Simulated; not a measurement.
(Ba,Ca)TiO3: BaCa3Ti4O12

A 20-atom cell of (Ba,Ca)TiO3 started in the perovskite structure, site fractions Ba 0.250, Ca 0.750, short-range order -0.33 among the nearest mixed sites (0 is random, a negative value favours unlike neighbours), space group P1 at the end.

Level of theory: PBE (plane waves to 420 eV, PAW). Scalar-relativistic, without spin–orbit coupling; the runs are not spin-polarised; PBE gaps are too small against experiment. Its k-point mesh 4×4×3, Fermi–Dirac width 0.01 eV.

| Quantity | Value |
|---|---|
| volume per atom | 12.15 Å³ |
| Ca–O bonds (within 1.22 times the sum of covalent radii) | 2.602 Å on average, from 2.306 to 2.878 (25) |
| Ca–Ti bonds (within 1.22 times the sum of covalent radii) | 3.401 Å on average, from 3.266 to 3.481 (24) |
| O–Ti bonds (within 1.22 times the sum of covalent radii) | 2.005 Å on average, from 1.818 to 2.312 (24) |
| Ba–O bonds (within 1.22 times the sum of covalent radii) | 2.834 Å on average, from 2.663 to 3.177 (12) |
| PBE gap over the mesh and listed points off it | 2.34 eV |

```
CELL_PARAMETERS angstrom
      4.04285     3.88708     0.00182
     -4.03513     3.87981    -0.00090
      0.00227     0.00084     7.74637
ATOMIC_POSITIONS crystal
  Ca 0.04199 0.99077 0.00153
  Ca 0.03619 0.96309 0.50139
  Ba 0.50987 0.50598 0.00111
  Ca 0.51188 0.49561 0.50133
  Ti 0.52990 0.99614 0.25353
  Ti 0.53007 0.99604 0.74889
  Ti 0.01448 0.48532 0.25903
  Ti 0.01486 0.48467 0.74440
  O  0.45641 0.03112 0.00075
  O  0.52264 0.94798 0.50082
  O  0.00551 0.44613 0.00059
  O  0.94959 0.55702 0.50083
  O  0.25973 0.73408 0.25347
  O  0.26077 0.73318 0.74782
  O  0.70262 0.29164 0.27230
  O  0.70287 0.29166 0.72931
  O  0.20773 0.23552 0.29323
  O  0.20803 0.23518 0.70870
  O  0.77994 0.80602 0.21508
  O  0.78067 0.80648 0.78670
```
